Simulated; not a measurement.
End structure of OH on monolayer 1H WS2, one in a 3x3 cell, started at the site 'bridge S-S (span 3.2 Å)':

```
CELL_PARAMETERS angstrom
      9.56220     0.00000     0.00000
     -4.78110     8.28111     0.00000
      0.00000     0.00000    22.50000
ATOMIC_POSITIONS crystal
  W  0.11064 0.22213 0.50043
  W  0.11093 0.55482 0.50086
  W  0.11120 0.88856 0.50040
  W  0.44437 0.22214 0.50032
  W  0.44444 0.55556 0.50000
  W  0.44435 0.88853 0.50036
  W  0.77768 0.22196 0.50033
  W  0.77779 0.55525 0.50017
  W  0.77778 0.88874 0.50010
  S  0.22240 0.11068 0.57025
  S  0.22002 0.44347 0.56974
  S  0.22247 0.77809 0.57040
  S  0.55547 0.11088 0.57017
  S  0.55581 0.44430 0.57006
  S  0.55603 0.77800 0.57005
  S  0.88797 0.11012 0.57017
  S  0.88765 0.44401 0.57026
  S  0.88864 0.77747 0.57005
  S  0.22205 0.11087 0.43059
  S  0.22166 0.44419 0.43025
  S  0.22203 0.77707 0.43067
  S  0.55534 0.11083 0.43051
  S  0.55544 0.44420 0.43034
  S  0.55535 0.77762 0.43028
  S  0.88897 0.11123 0.43037
  S  0.88926 0.44417 0.43053
  S  0.88926 0.77764 0.43040
  O  0.15030 0.43995 0.65307
  H  0.21016 0.39646 0.67387
```

Set-up: 29 atoms; mesh 2x2x1; 0.01 eV smearing; dipole correction on; single point; no symmetry held, on the structure that PBE left; spin-polarised, ending with about 1.0 μB a cell; orders that need a larger cell were not tried, no spin-orbit, no U, no dispersion correction. The program's check for a lower electronic state was not made. At the end it is bonded to S. In PBE it is, or lies within 0.03 eV of, the lowest of the starts that converged; the order may differ at this level.

A negative adsorption energy means that the adsorbate is more stable on the surface than in its reference.

Question: Estimate the adsorption energy against H2O(g) − ½ H2(g) at the same level that r2SCAN, at the PBE geometry and the start's symmetry returns for this input.

Answer: 2.62 eV

Question: What change of the step from the bottom to the top vacuum level, against the clean slab does r2SCAN, at the PBE geometry and the start's symmetry give?

Answer: 0.045 eV
